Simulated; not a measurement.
Take Ta in the bcc (W type) structure (space group Im-3m, No. 229; a = 3.320 Å) as the base.

Structures relaxed with the program, PBE, PAW, cutoff 420 eV, without spin-orbit coupling.

Base:

Simulated powder pattern, Co Kα, λ = 1.79026 Å (kinematic, ideal powder, no thermal factors, no anomalous dispersion; the 10 strongest lines at most, above 2 %, up to 2θ = 90°):

| 2θ (°) | I/Imax (%) | hkl |
|---|---|---|
| 44.83 | 100 | (110) |
| 65.27 | 17 | (200) |
| 82.68 | 38 | (211) |

After one change:

Simulated powder pattern, Co Kα, λ = 1.79026 Å (kinematic, ideal powder, no thermal factors, no anomalous dispersion; the 10 strongest lines at most, above 2 %, up to 2θ = 90°):

```json
[
 {"2θ (°)": "43.78", "I/Imax (%)": "26"},
 {"2θ (°)": "44.13", "I/Imax (%)": "100"},
 {"2θ (°)": "44.29", "I/Imax (%)": "24"},
 {"2θ (°)": "64.04", "I/Imax (%)": "17"},
 {"2θ (°)": "64.32", "I/Imax (%)": "8.8"},
 {"2θ (°)": "80.69", "I/Imax (%)": "19"},
 {"2θ (°)": "81.06", "I/Imax (%)": "9.6"},
 {"2θ (°)": "81.42", "I/Imax (%)": "27"}
]
```

**Question.** Name the change that was made.
(A) x(Hf) = 0.25, 4 atoms, P4/mmm (arrangement A)
(B) x(Hf) = 0.25, 4 atoms, P4/mmm (arrangement B)
(C) x(Hf) = 0.75, 4 atoms, P2/m
(D) x(Hf) = 0.25, 4 atoms, Immm

**Answer.** D, x(Hf) = 0.25, 4 atoms, Immm. Its volume per atom is 19.17 Å³ against 18.29 Å³, and its space group is Immm (No. 71).

Each cell is one ordered arrangement of few atoms, which overstates ordering effects compared with a random alloy. No phonon test of stability was made. All final runs are without spin polarisation.
